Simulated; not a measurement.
Al_Si+V_C in 6H silicon carbide (the name describes the start): one set of geometries, relaxed with PBE, evaluated (PAW, plane waves to 420 eV, 500 eV under r2SCAN) with PBE, r2SCAN.

Cell and caveats: 144-site cell; 2×2×1 shifted k-points; start: the Si(k) site; C(h) 1.89 Å away; charged states image-corrected; energies good to tenths of an eV; relaxed from one start, so a lower configuration may exist; flagged in the runs: a doubtful potential alignment, a host whose relaxation on this sampling wasn't shown to rest.

```tsv
quantity	PBE	r2SCAN
host gap (eV)	2.01	(withheld)
ε(+1/0) above the VBM (eV)	1.39	not settled
neutral formation energy against fcc Al, graphite, silicon (eV)	3.77	(withheld)
largest moment on one atom at charge 0 (μB)	0.08	(withheld)
```

**Question.** Given the lower rungs, what does r2SCAN give?

**Answer.** 
- host gap (eV), r2SCAN: 2.37
- neutral formation energy against fcc Al, graphite, silicon (eV), r2SCAN: 4.15
- largest moment on one atom at charge 0 (μB), r2SCAN: 0.10

The program is a code for electronic structure.
